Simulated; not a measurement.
Consider this model of amorphous carbon (C64).

```yaml
crystal:
  lattice:
    - [8.49702, 0.00968, 0.45903]
    - [0.00968, 7.52691, -0.08709]
    - [0.45903, -0.08709, 8.55174]
  atoms:
    - { symbol: C, position: [0.28127, 0.01723, 0.30471] }
    - { symbol: C, position: [0.17396, 0.06360, 0.87894] }
    - { symbol: C, position: [0.73800, 0.76743, 0.55125] }
    - { symbol: C, position: [0.04047, 0.19596, 0.37804] }
    - { symbol: C, position: [0.79812, 0.56778, 0.15622] }
    - { symbol: C, position: [0.48819, 0.65444, 0.50409] }
    - { symbol: C, position: [0.25454, 0.43677, 0.56502] }
    - { symbol: C, position: [0.78875, 0.90831, 0.78733] }
    - { symbol: C, position: [0.43333, 0.74707, 0.64724] }
    - { symbol: C, position: [0.88995, 0.01595, 0.00268] }
    - { symbol: C, position: [0.27484, 0.24530, 0.11789] }
    - { symbol: C, position: [0.68381, 0.82662, 0.70037] }
    - { symbol: C, position: [0.19295, 0.72064, 0.25446] }
    - { symbol: C, position: [0.51483, 0.09581, 0.43694] }
    - { symbol: C, position: [0.84305, 0.46666, 0.89973] }
    - { symbol: C, position: [0.02165, 0.11117, 0.23507] }
    - { symbol: C, position: [0.91660, 0.68511, 0.35674] }
    - { symbol: C, position: [0.96671, 0.58209, 0.10695] }
    - { symbol: C, position: [0.52722, 0.80938, 0.76406] }
    - { symbol: C, position: [0.01589, 0.01507, 0.86689] }
    - { symbol: C, position: [0.64881, 0.67349, 0.44417] }
    - { symbol: C, position: [0.26885, 0.77946, 0.67129] }
    - { symbol: C, position: [0.76647, 0.22782, 0.52740] }
    - { symbol: C, position: [0.35085, 0.27462, 0.97056] }
    - { symbol: C, position: [0.40731, 0.16365, 0.56208] }
    - { symbol: C, position: [0.31818, 0.69021, 0.12101] }
    - { symbol: C, position: [0.68197, 0.13174, 0.41421] }
    - { symbol: C, position: [0.21107, 0.96283, 0.01260] }
    - { symbol: C, position: [0.55465, 0.48740, 0.03091] }
    - { symbol: C, position: [0.22740, 0.84089, 0.37902] }
    - { symbol: C, position: [0.43003, 0.20079, 0.71840] }
    - { symbol: C, position: [0.11753, 0.46794, 0.67415] }
    - { symbol: C, position: [0.17673, 0.82561, 0.55243] }
    - { symbol: C, position: [0.29263, 0.32212, 0.26047] }
    - { symbol: C, position: [0.83814, 0.38678, 0.75052] }
    - { symbol: C, position: [0.99273, 0.53368, 0.94629] }
    - { symbol: C, position: [0.22424, 0.71206, 0.82969] }
    - { symbol: C, position: [0.04242, 0.65423, 0.23788] }
    - { symbol: C, position: [0.11614, 0.57162, 0.82431] }
    - { symbol: C, position: [0.30638, 0.79776, 0.97391] }
    - { symbol: C, position: [0.76558, 0.62623, 0.31463] }
    - { symbol: C, position: [0.30501, 0.17812, 0.83708] }
    - { symbol: C, position: [0.37973, 0.46857, 0.29711] }
    - { symbol: C, position: [0.59301, 0.93944, 0.01999] }
    - { symbol: C, position: [0.27164, 0.24600, 0.52569] }
    - { symbol: C, position: [0.55880, 0.29262, 0.77265] }
    - { symbol: C, position: [0.90120, 0.77764, 0.50065] }
    - { symbol: C, position: [0.88252, 0.07178, 0.16356] }
    - { symbol: C, position: [0.74895, 0.95835, 0.94368] }
    - { symbol: C, position: [0.70730, 0.30328, 0.68394] }
    - { symbol: C, position: [0.58773, 0.00559, 0.18090] }
    - { symbol: C, position: [0.49575, 0.36533, 0.92690] }
    - { symbol: C, position: [0.97910, 0.36748, 0.64283] }
    - { symbol: C, position: [0.37347, 0.52878, 0.45685] }
    - { symbol: C, position: [0.47913, 0.85769, 0.92209] }
    - { symbol: C, position: [0.72847, 0.07182, 0.24954] }
    - { symbol: C, position: [0.01015, 0.85620, 0.59414] }
    - { symbol: C, position: [0.93588, 0.26637, 0.50576] }
    - { symbol: C, position: [0.43109, 0.56991, 0.15087] }
    - { symbol: C, position: [0.94804, 0.93696, 0.73615] }
    - { symbol: C, position: [0.45835, 0.03039, 0.29831] }
    - { symbol: C, position: [0.21673, 0.19529, 0.38209] }
    - { symbol: C, position: [0.19247, 0.06519, 0.15768] }
    - { symbol: C, position: [0.71955, 0.50599, 0.02943] }
```

Level of theory: PBE, scalar-relativistic without spin-orbit coupling (plane waves to 420 eV, PAW). Neutral PBE cell, which sets geometry, pressure and energy: sampling: a 2×2×2 Γ-centred mesh; Fermi-Dirac width 0.05 eV; no spin polarisation.

Preparation: random packing, a CHGNet melt and quench, and a DFT relaxation. The hot cell started wider than the set density and was brought back towards it in steps. It is the lowest in DFT energy of 2 quenches. It is a model cell: composition and starting density were chosen by hand, and all elements were melted together. No dispersion term was used. A short ab initio anneal came between quench and relaxation. Its density started from a set value of 3.12 and ended at 2.34 g/cm³. The simulated quench (nominally 620 K/ps over its main leg) is rapid and tends to freeze in more defects than a deposited or slowly cooled glass has. A cell of this size samples the disorder only roughly. The volume was held where the preparation left it and the shape relaxed.

### Question
Give the pressure, the energy against reference phases and the spacing of the highest filled and lowest empty levels.

### Answer

The pressure on a 2×2×2 Γ-centred mesh comes out as 40.8 kbar. The largest force and stress component on that mesh (the relaxation ran on one k-point at (1/4, 1/4, 1/4)) is 0.42 eV/Å and 4.3 GPa and the energy relative to graphite (lowest mix at this level among the phases computed, not always the ambient ones) is 0.502 eV/atom. The level gap on a 2×2×2 Γ-centred mesh (PBE) is within the smearing (under twice its width).

### Question
At PBE and the zone centre, how localised are the states just below and above the Fermi level (participation number: the atoms over which a state spreads)?

### Answer
The highest filled state is spread over 18.2 atoms' worth, largest on C2, with weights by element (charge in smoothed Voronoi cells) C 1.00. The lowest empty state is spread over 12.5 atoms' worth, largest on C28, with weights by element (charge in smoothed Voronoi cells) C 1.00.

The lowest empty state is somewhat more concentrated than the highest filled one, but a cell of 64 atoms is too small to tell localised states from extended ones. On the 2×2×2 mesh the levels at the Fermi energy are partly filled. A closed spacing in one fast-quenched cell at PBE doesn't show the material to be a metal.

Cut-offs for bonds: C-C 1.74 Å.
